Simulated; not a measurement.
An input (PBEsol/PAW, no spin-orbit coupling):

Input:
```yaml
crystal:
  lattice:
    - [4.5609427586, 0, 0]
    - [-2.2804713793, 3.9498922942, 0]
    - [0, 0, 7.4129619747]
  atoms:
    - { symbol: Mg, position: [0.6666666667, 0.3333333333, 0.0009846813] }
    - { symbol: Mg, position: [0.3333333333, 0.6666666667, 0.5009846813] }
    - { symbol: Te, position: [0.6666666667, 0.3333333333, 0.6242153187] }
    - { symbol: Te, position: [0.3333333333, 0.6666666667, 0.1242153187] }
basis: { ecutwfc: 420, ecutrho_ratio: 4, xc_grid: 2, fft_grid_basis: typed }
kpoints: { mp_grid: { grid: [8, 8, 5] } }
hamiltonian:
  xc: pbesol
  dispersion: none
  pseudopotentials: { kind: paw }
scf: { occupations: { method: fermi_dirac, width: 0.05 } }
relax: { f_tol: 0.005, max_steps: 50, cell: { stress_tol: 0.01, sigma_target: [0, 0, -3, 0, 0, 0] } }
output: { forces: true, stress: true }
checkpoint: { write: state.ck, write_every: 1000 }
```

Which symmetry and how many k-points will the program report, and about how many plane waves at Γ?

Space group P63mc (ITA 186) with 12 operations, k-points 30 of 320, and 2635 plane waves at Γ.

And what are a and c after the relaxation under this load?

a = 4.472 Å and c = 7.917 Å: the cell lengthens along the pull and narrows across it.

Load acts through the strain it causes; cell and atoms are relaxed under it. sigma_target is in GPa, compression positive, in the order xx, yy, zz, yz, xz, xy. Beyond what the load breaks, stability against distortions was not tested. The cell was made from MgTe in the wurtzite structure (space group P6_3mc, No. 186) by this change: uniaxial stress, 3 GPa tension along z.
